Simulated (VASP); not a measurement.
## KCl: stress against strain

KCl (rock salt, Fm-3m, 32.522 Å³/atom and stress up to 0.02 GPa in the relaxed cell, cube axes along x, y and z) under a strain ε along a cube axis (axis z), the other axes held. PBE in VASP (plane waves, PAW), 480 eV, 8×8×8 Γ-centred mesh, Gaussian smearing 0.05 eV; ions are relaxed, or left where forces stay under 0.02 eV/Å, within the symmetry of each cell. Stress is positive for a compressed cell.

Here s stands for strain and y for stress zz.

```
strain (%)  stress zz (GPa)
----------  ---------------
-3.00                     ?
-1.50                  0.59
-1.00                  0.37
-0.50                  0.17
0.00                  -0.02
0.50                  -0.19
1.00                  -0.36
1.50                  -0.51
```

Taking a straight line for y over the 7 complete rows: Means: s 0, y 0.007. About the means, the sum of products is -2.5600 and the sum of squares of s is 7.0000; the slope is their ratio. Least squares gives y = 0.007 - 0.3657·s. Residuals (row less fit): 0.034, -0.003, -0.020, -0.027, -0.014, -0.001, 0.032; standard error 0.027 (degrees of freedom: 5). The slope gives the elastic constant C11 = 37 ± 1 GPa (± standard error of the fit, which holds the terms cut off).

### Question
Estimate the missing y (s = -3.00); what did the run itself give?

### Answer
y = 0.007 - 0.3657 × (-3.0) = 1.104 GPa. The calculation gives 1.34 GPa, 0.236 GPa above the prediction (12.8 % of the range of y in the table). The row lies outside the fitted rows, so this is an extrapolation. From the scatter of the fitted rows alone, a prediction at this place has a standard error of 0.041 GPa, so the miss is 5.8 times that.

A polynomial of degree 2 through the 12 other runs of the series gives 1.33 there, so most of the miss is curvature that the fit leaves out. Rows are the converged runs of the series near zero and its far end, less any whose ions stayed unrelaxed beside relaxed ones; series whose fitted rows scatter by over a few per cent of the range, as at a crossing or softening among them, aren't shown in this form. Most that stay on the fit to the last digits aren't either.
